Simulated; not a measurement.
System: fluorite AuAl2. Method: PBE (PAW).

Settings: plane-wave cutoff 520 eV, 18×18×18 k mesh, Fermi–Dirac smearing of the program's default width, scalar-relativistic PAW data made under PBE.

Computed at the level's own relaxed cell.

Hill averages of the elastic tensor: K = 104.8 GPa, G = 37.8 GPa. Volume 18.554 Å³/atom, mean atomic mass 83.643 u.

Question: Work out the density, the sound velocities of a polycrystal and the elastic Debye temperature, and Pugh's ratio at this level.

Answer: ρ = 1.66054 × 83.643/18.554 = 7.486 g/cm³. v_l = √[(K + 4G/3)/ρ] = 4.553 km/s and v_t = √(G/ρ) = 2.247 km/s. The mean follows from 3/v_m³ = 1/v_l³ + 2/v_t³: v_m = 2.523 km/s. Θ_D = (ħ/k_B) v_m (6π²/V)^(1/3) = 76.38 K Å s/km × 2.523 × 1.4723 Å⁻¹ = 284 K, counting all atoms of the cell. K/G = 2.77, to be set beside Pugh's rough bound of 1.75 between brittle and ductile metals.
